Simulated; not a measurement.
Antifluorite Li2S, treated with G0W0@PBEsol (plane waves, hard PAW, contour deformation, complete-basis limit).

Run with largest k mesh 10×10×10 (not extrapolated in the mesh).

The cell has the measured lattice: a = 5.7230 Å, b = 5.7230 Å, c = 5.7230 Å, α = 90.00°, β = 90.00°, γ = 90.00°.

Task: Give the computed band gap.

Result: 
band gap: 5.13 eV (indirect)

Note: cell and atoms aren't relaxed at this level; the gap holds a correction of +0.26 eV to the complete basis.

Computed values are for the static lattice.

It cost about 120 core-minutes (a rough figure) of CPU time.
